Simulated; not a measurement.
Unnamed-code run on MnS (zincblende type, distorted to R3m, 2 atoms in the cell): self-consistent single point.

Method of the run: PBEsol, default PAW files made with PBE (plane waves; the unnamed code).

```
MnS
1.0
    0.00000     2.48088     2.48088
    2.48088     0.00000     2.48088
    2.48088     2.48088     0.00000
Mn S
1 1
Direct
  0.00582   0.00582   0.00582
  0.25000   0.25000   0.25000
```
Moments meant for the start (each program seeds them in its own way; μB, in the order of the atoms Mn S): 4.0 0.0.

Reference input (self-consistent single point, DFT, PBEsol, plane waves, default PAW files made with PBE): basis.ecutwfc = 420 eV; kpoints.mp_grid.grid = 11 11 11; hamiltonian.xc = pbesol; hamiltonian.pseudopotentials = {kind: paw} (the program's default PAW files); magnetization.spin_polarized = true; scf.occupations.method = gaussian; scf.occupations.width = 0.1 eV. This run's input differs from it in these lines:

Unnamed-code input:
```diff
@@ -12,3 +12,3 @@
   mp_grid:
-    grid: [11, 11, 11]
+    grid: [18, 18, 18]
 hamiltonian:
@@ -21,4 +21,4 @@
   occupations:
-    method: gaussian
-    width: 0.1
+    method: cold
+    width: 0.3
 output:
```

The program printed (abridged):

```
SCF iter   1: F=—  HF=-4752.859895 eV  |F-HF|=—  |Δ(HF+E_count)|=         —  Δρ=7.65e-2 (↑4.30e-2 ↓7.65e-2)  dr2=8.46e-1  dr2_m=8.85e-1  M=2.948 μB ∫|m|=3.013 μB  β_m=0.30  ethr=3.10e-3  ⟨swp⟩=5.0  Hψ=98129  notcnv=0
Mixer restart at iter 1: flushing history
all-band conjugate gradients solve this SCF's bands
preconditioner: auto → Kerker (q_TF=auto, 2.563 Å⁻¹)
spin=Collinear: Kerker preconditioning applied to the charge; magnetization (m = ρ↑ − ρ↓) channel mixes plain (no charge-response kernel on spin).
   [... lines left out ...]
SCF iter  36: F=-4754.313862 eV  HF=-4754.313862 eV  |F-HF|=4.06e-9  |Δ(HF+E_count)|=   2.24e-8  S|Δr|=    0.00e0  Δρ=4.02e-6 (↑3.28e-6 ↓4.02e-6)  dr2=8.61e-9  dr2_m=1.56e-9  M=0.381 μB ∫|m|=0.414 μB  β_m=0.86  ethr=7.79e-11  ⟨swp⟩=3.7  Hψ=54184  notcnv=0
SCF iter  37: F=-4754.313862 eV  HF=-4754.313862 eV  |F-HF|=2.60e-10  |Δ(HF+E_count)|=   2.72e-9  S|Δr|=    0.00e0  Δρ=1.22e-6 (↑1.22e-6 ↓1.15e-6)  dr2=5.90e-10  dr2_m=1.62e-10  M=0.381 μB ∫|m|=0.414 μB  ethr=4.10e-11  ⟨swp⟩=3.0  Hψ=48520  notcnv=0
SCF 1 converged in 37 iterations: F = -4754.313862 eV  dr2 = 5.90e-10
   [... lines left out ...]
WARN: the net moment that the starting moments add up to was not kept …
Absolute magnetization: 0.4141 μB (∫|ρ↑−ρ↓|, with the PAW one-centre terms)
Free energy (F): -4754.313862 eV
Fermi energy:    11.488588 eV
   [... lines left out ...]
  atom   2  S      0.42768387     0.42768387     0.42768387
--- Stress (GPa, compression-positive) ---
       -4.094683       2.275967       2.275967
        2.275967      -4.094683       2.275967
        2.275967       2.275967      -4.094683
  P = ⅓ Tr σ = -4.0947 GPa (-40.947 kbar)
  The stress holds the Pulay correction. Without it, at fixed plane waves, as pw.x and ABINIT print it: P = -4.1154 GPa
```

The run converged in 37 iterations. Against the reference run the free energy rises by 7.9 meV/atom (almost all of it an effect of the smearing, whose entropy term rises by more than this while the internal energy falls: the energies extrapolated to zero width nearly agree), the pressure goes from -3.99 to -4.09 GPa, the largest force goes from 0.752 to 0.741 eV/Å and the size of the net moment goes from 0.15 to 0.19 μB/atom.

The starting cell comes from a database of computed structures (which also holds hypothetical and non-ambient phases and stackings), without a prior relaxation at this level. Its lattice was rescaled by up to half a per cent. One atom was moved a little off its site on purpose. The moments shrank to a small part of their start, a low-spin state that need not be the lowest. Real MnS is a high-spin antiferromagnet, and a cell with one Mn atom can't hold antiferromagnetic order. The program warned that a starting moment was not kept. With a pressure of about -4 GPa the cell is away from the equilibrium volume of this low-spin state at this level, and it is much smaller than the cell of real, high-spin zincblende MnS. The unnamed code's pressure includes its estimate of the finite-basis (Pulay) stress.

Cost on one core of a shared machine: roughly 3 min.
